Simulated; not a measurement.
Band offset of SrTiO3/BaTiO3 (001) on BaTiO3 by the potential line-up, from a (001) superlattice of 4 unit cells of SrTiO3 and 4 of BaTiO3 (both in the cubic perovskite type), in-plane lattice that of BaTiO3 strained by -1 %; the cell holds Sr4O24Ti8Ba4 (BaTiO3 held in this type, which need not be the stable form; untilted and non-polar, as the cell's symmetry holds it, where a distortion can lie lower). Offsets are the edge of BaTiO3 less that of SrTiO3.

Values marked by level come from PBE (plane waves to 420 eV, PAW); HSE06 (plane waves to 420 eV, PAW). Geometries and values that name no level are of the first. Spin–orbit coupling is left out; the runs are not spin-polarised; PBE gaps are too small against experiment. Its k-point mesh 6×6×1, Fermi–Dirac width 0.01 eV. HSE06 ran on meshes of its own (5×5×5); its edges and gaps are taken over the mesh and over extra points off it, mostly where PBE has its edges.

```tsv
quantity (eV)	SrTiO3	BaTiO3
valence edge over the bulk's mean potential (HSE06)	4.691	3.672
conduction edge over the same (HSE06)	7.907	6.840
```

In the superlattice the mean electrostatic potential energy in BaTiO3 lies +0.945 eV against that in SrTiO3 (PBE).

Question: Work out the offsets and the type of alignment.

Answer: Valence: 3.672 − (4.691) + (+0.945) = -0.07 eV. Conduction: 6.840 − (7.907) + (+0.945) = -0.12 eV. The junction is type II (staggered).
